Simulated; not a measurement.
**Step by step: energy of one form of Cd over another**

This concerns the energy of one form of Cd over another. The value is E(A) − E(B), in meV per atom.

A: Cd (diamond, Fd-3m), 2 atoms in the cell; this is a structure built by hand that this text hasn't matched to a measured one.
```xyz
2
Lattice="0.0000 3.3478 3.3478 3.3478 0.0000 3.3478 3.3478 3.3478 0.0000" Properties=species:S:1:pos:R:3 pbc="T T T"
Cd     0.0000     0.0000     0.0000
Cd     1.6739     1.6739     1.6739
```

B: Cd (hcp, P6₃/mmc), 2 atoms in the cell. Conventional cell: a = b = 3.0292 Å, c = 5.7607 Å, α = β = 90.00°, γ = 120.00°.

The program with PAW potentials; structures come from PBE relaxations, nuclei static, no net charge. The program runs with its default PAW set. Other levels take these structures. The lattices are those relaxed with PBE, so at other levels the solids can be strained, which adds to the spread. A dispersion term (D3(BJ), or D4 for r2SCAN) was computed beside these levels and is taken off wherever the name lacks it. No phonons were computed, so the higher form may be unstable once its symmetry is let go.

Total energies of the cells in eV, at zero smearing width. They compare only within one column; the weights balance every element.

```csv
cell,atoms,weight,PBE,PBE+D3(BJ)
A: Cd (diamond),2,+1,-16508.24552,-16508.73078
B: Cd (hcp),2,−1,-16508.90602,-16509.74280
```

PBE: (-16508.24552) − (-16508.90602) = 0.661 eV; dividing by 2 atoms gives 330 meV/atom.

PBE+D3(BJ): (-16508.73078) − (-16509.74280) = 1.012 eV; dividing by 2 atoms gives 506 meV/atom.

What follows from the PBE value: Against the thermal energy at 300 K, k_BT = 25.9 meV, the difference of 330.3 meV per atom is 13 k_BT. To turn the order at 1000 K, where k_BT = 86.2 meV, the higher one would need 3.8 k_B per atom more entropy.
